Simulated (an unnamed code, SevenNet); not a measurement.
## Tetragonal perovskite PbTiO3, elastic constant C13

Reference value: 70 GPa (measured, room temperature, not corrected to a static lattice; as tabulated in arXiv:0803.1729).

| level (code) | value (GPa) | cell (Å³/atom) |
|---|---|---|
| SevenNet-l3i5 | 43.2 | 14.14 |
| LDA (unnamed code) | 90.0 | 12.05 |
| PBE (unnamed code) | ___ | 14.10 |
| PBEsol (unnamed code) | 72.0 | 12.71 |
| r²SCAN (unnamed code) | 64.9 | 13.25 |
| HSE06 (unnamed code) | 50.2 | 13.59 |
| PBE0 (unnamed code) | ___ | 13.54 |

Task: Complete the blanks.

Result: 
- PBE (unnamed code), value (GPa): 44.7
- PBE0 (unnamed code), value (GPa): 52.0

Differences against the reference: SevenNet-l3i5 -38 %, LDA +29 %, PBE -36 %, PBEsol +2.9 %, r²SCAN -7.3 %, HSE06 -28 %, PBE0 -26 %.

The reference is not for a static lattice or low temperature, so close values are not ranked against it. Off by more than 25 %, or 35 % on the side where a correction would as a rule narrow the miss (bounds picked here): SevenNet-l3i5 (-38 %), PBE (-36 %), HSE06 (-28 %), PBE0 (-26 %).

The measured value isn't corrected to a static lattice, so vibrations enter the comparison.  Density-functional levels without +SOC have no spin–orbit coupling. SevenNet-l3i5, trained on PBE data, gives nearly the same cell as PBE, and both are much longer along c than the LDA and PBEsol cells. Each level is taken at its own relaxed cell. Cutoffs differ between the levels. The unnamed code's density-functional and Hartree–Fock values are scalar-relativistic unless marked +SOC, with PAW data made under PBE.

Machine-learned potentials (SevenNet-l3i5) are trained on DFT data: a solid inside that data is no test of them.

Differences are worked out from the printed values.
